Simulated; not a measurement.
Start of a relaxation of rock-salt CaO (1 1 0) on zinc-blende InSb (1 1 0) (film strained to the substrate, started from cuts of the bulks and a machine-learned relaxation; slabs In6Sb6 and Ca16O16, which can lie off the formulas), prepared with a machine-learned potential:

```
CELL_PARAMETERS angstrom
      4.69343     0.00000    -0.01554
      4.69343     6.63750    -0.03508
      0.68604    -0.08560    29.17785
ATOMIC_POSITIONS crystal
  In 0.71726 0.01317 0.11839
  In 0.77747 0.39537 0.07220
  In 0.68317 0.01923 0.28115
  In 0.69243 0.51859 0.20833
  In 0.80399 0.92744 0.41390
  In 0.65205 0.53431 0.37405
  Sb 0.47468 0.20149 0.02548
  Sb 0.47223 0.75720 0.12544
  Sb 0.44613 0.26566 0.20046
  Sb 0.43365 0.76788 0.28923
  Sb 0.40424 0.28331 0.36077
  Sb 0.44366 0.78455 0.46301
  Ca 0.94070 0.28702 0.59633
  Ca 0.44171 0.78606 0.59538
  Ca 0.19731 0.53674 0.53674
  Ca 0.69791 0.03636 0.53854
  Ca 0.42322 0.79078 0.71671
  Ca 0.92312 0.29096 0.71675
  Ca 0.68232 0.03862 0.65622
  Ca 0.18147 0.53956 0.65599
  Ca 0.90426 0.29532 0.83700
  Ca 0.40437 0.79553 0.83768
  Ca 0.16415 0.54280 0.77691
  Ca 0.66380 0.04317 0.77700
  Ca 0.37501 0.80901 0.96032
  Ca 0.87956 0.30696 0.95345
  Ca 0.65270 0.03948 0.89847
  Ca 0.13886 0.55353 0.89793
  O  0.70044 0.53277 0.54381
  O  0.19613 0.03772 0.54416
  O  0.43965 0.28809 0.59479
  O  0.94114 0.78678 0.59441
  O  0.18158 0.03900 0.65902
  O  0.68169 0.53897 0.65906
  O  0.92291 0.79116 0.71691
  O  0.42307 0.29106 0.71688
  O  0.66291 0.54377 0.77882
  O  0.16358 0.04315 0.77878
  O  0.40454 0.29482 0.83767
  O  0.90557 0.79459 0.83659
  O  0.13926 0.05265 0.90103
  O  0.64339 0.54862 0.90023
  O  0.88945 0.79443 0.95105
  O  0.39129 0.29564 0.95464
```

The numbers are results of PBE (plane waves to 420 eV, PAW), not measurements. No spin–orbit coupling; the runs are not spin-polarised. Its k-point mesh 6×4×1, Fermi–Dirac width 0.05 eV.

Held fixed: cell quantities a, b, gamma; free forces relaxed under 0.04 eV/Å.

### Question
What does it relax into, and how much energy is released?

### Answer
The energy falls by 2.210 eV, and the end has space group P1.

```
CELL_PARAMETERS angstrom
      4.68422     0.00468     0.29418
      4.68901     6.63975     0.11332
      2.60930    -0.79490    28.94566
ATOMIC_POSITIONS crystal
  In 0.91186 0.91401 0.13348
  In 0.07003 0.35759 0.03976
  In 0.69592 0.96363 0.29364
  In 0.81727 0.44033 0.19969
  In 0.52950 0.96105 0.45339
  In 0.61980 0.47096 0.35993
  Sb 0.78664 0.12989 0.05067
  Sb 0.67197 0.66954 0.11750
  Sb 0.54925 0.19710 0.21143
  Sb 0.45616 0.71485 0.28175
  Sb 0.34138 0.23414 0.37561
  Sb 0.27357 0.72795 0.44263
  Ca 0.07628 0.27824 0.59412
  Ca 0.57884 0.77554 0.59420
  Ca 0.39627 0.51196 0.53686
  Ca 0.90039 0.00879 0.53736
  Ca 0.43155 0.80641 0.71626
  Ca 0.93142 0.30659 0.71620
  Ca 0.75301 0.04202 0.65638
  Ca 0.25384 0.54154 0.65603
  Ca 0.78737 0.33556 0.83688
  Ca 0.28731 0.83523 0.83728
  Ca 0.10862 0.57133 0.77705
  Ca 0.60886 0.07109 0.77706
  Ca 0.14618 0.86333 0.95662
  Ca 0.64883 0.36010 0.95570
  Ca 0.46458 0.09894 0.89913
  Ca 0.96112 0.60232 0.89912
  O  0.88576 0.51556 0.54434
  O  0.39171 0.02434 0.53071
  O  0.58708 0.26822 0.59334
  O  0.07264 0.78260 0.59329
  O  0.25272 0.04199 0.65671
  O  0.75167 0.54286 0.65692
  O  0.93323 0.80533 0.71563
  O  0.43137 0.30714 0.71567
  O  0.60743 0.57192 0.77769
  O  0.10894 0.07058 0.77750
  O  0.28820 0.33503 0.83656
  O  0.78699 0.83647 0.83632
  O  0.95643 0.10628 0.89998
  O  0.46978 0.59292 0.89981
  O  0.65335 0.86299 0.94913
  O  0.12297 0.37911 0.96235
```
